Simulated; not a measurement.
## Element substitutions in MoS2

The reference is MoS2 in the 2H-MoS2 type structure (space group P6_3/mmc, No. 194; a = 3.109 Å, c = 11.709 Å; layered, stacked along the Cartesian z axis).

Each row replaces one element on all its sites; cell and atoms are relaxed.

All numbers come from an electronic-structure code, PBEsol-D3(BJ), PAW, cutoff 420 eV, no spin-orbit coupling, earlier PAW set.

```
case     band gap      density
-------  --------  -----------
base      0.52 eV   5.42 g/cm³
Mo → W        ___          ___
Mo → Ir      zero   8.58 g/cm³
S → Ir       zero  18.92 g/cm³
```

Complete the table.


- Mo → W, band gap: 0.66 eV
- Mo → W, density: 8.32 g/cm³

Spin-orbit coupling, missing from the scalar runs, can matter with W. Whether these cells are dynamically stable was not tested. As relaxed here, IrS2 and MoIr2 are hypothetical phases, not in the database extracts checked. All final runs are without spin polarisation. MoIr2 changed shape or symmetry markedly on relaxing and may have left the parent's structure type. IrS2 has a high density of states at the Fermi level and may be magnetic at this level.
